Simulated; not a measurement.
A stack in vacuum: Co-slab (√7×√7) on GaN-ML (2×2), twisted by 40.9° (the planes next to the gap being Ga/N below and Co above; GaN-ML a predicted or substrate-bound sheet, here free; layers strained to one cell; started ferromagnetic); the local minimum reached from a spacing of 2.1 Å, and another start can end elsewhere.

Level of theory: PBE+D3(BJ) (plane waves to 420 eV, PAW). No spin–orbit coupling. Its k-point mesh 6×6×1, Fermi–Dirac width 0.05 eV. A dipole correction is on.

Task: Predict its spacing, binding and band alignment.

Result: 
```
Item                                                                                                                                                                      Result
----------------------------------------------------------------------------------  --------------------------------------------------------------------------------------------
gap between facing atomic planes                                                                                                                                          2.15 Å
step of the vacuum level across the stack (top less bottom)                                                                                                             +0.72 eV
in-plane strain of Co-slab against the same thin slab relaxed alone                                                                                                       -0.9 %
interaction energy of the frozen layers                                                                                                                            -106.6 meV/Å²
interaction energy without the D3 term at this geometry                                                                                                             -57.3 meV/Å²
work functions of the lower and upper faces                                                                                                                     4.40 and 5.12 eV
estimate of the barrier from a rigid shift of the sheet's edges                     withheld, since binding this strong or this close can mix the sheet's bands with the metal's
work function of the free Co-slab face                                                                                                                                   5.02 eV
electron barrier by the Schottky–Mott rule, from the layers frozen as in the stack                                                                                       1.99 eV
```
